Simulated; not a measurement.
Reference: BaTiO$_{3}$ (P4mm), PBEsol, rigid bands (plane waves, PAW, scalar-relativistic); axes and stresses refer to this cell.

```xyz
5
Lattice="3.9553 0.0000 0.0000 0.0000 3.9553 0.0000 0.0000 0.0000 4.0446" Properties=species:S:1:pos:R:3 pbc="T T T"
Ba     1.9777     1.9777     2.3563
Ti     0.0000     0.0000     0.3956
O      0.0000     1.9777     0.2566
O      1.9777     0.0000     0.2566
O      0.0000     0.0000     2.2355
```

The Seebeck coefficient, n-type 1e19 cm⁻³ is -311 μV/K. The electron mass along x is 0.43 mₑ and the band gap is 1.85 eV.

Task: Change: biaxial strain xx = yy = -1.5 %, z clamped with spin-orbit coupling. What happens to Seebeck coefficient, n-type 1e19 cm⁻³, electron mass along x, band gap?

Result: Seebeck coefficient, n-type 1e19 cm⁻³ moves little, to -309 μV/K; electron mass along x falls to 0.42 mₑ; band gap moves little, to 1.90 eV.

Task: Change: biaxial strain xx = yy = -3 %, z clamped with spin-orbit coupling. What happens to Seebeck coefficient, n-type 1e19 cm⁻³, electron mass along x, band gap?

Result: Seebeck coefficient, n-type 1e19 cm⁻³ moves little, to -306 μV/K; electron mass along x drops to 0.40 mₑ; band gap goes up to 1.94 eV.

Task: Change: hydrostatic pressure -2 GPa with spin-orbit coupling. What happens to Seebeck coefficient, n-type 1e19 cm⁻³, electron mass along x, band gap?

Result: Seebeck coefficient, n-type 1e19 cm⁻³ moves little, to -315 μV/K; electron mass along x moves little, to 0.44 mₑ; band gap moves little, to 1.84 eV.

Masses are for dilute carriers at 300 K, harmonic means over directions unless an axis is named. Seebeck coefficients are for the stated density at 300 K, with one relaxation time for all states and whether or not that doping can be reached. Spin-orbit coupling is left out unless a row names it. Stresses and pressures are the targets of the relaxation.  The structure type is held under load, also where the real crystal would transform.
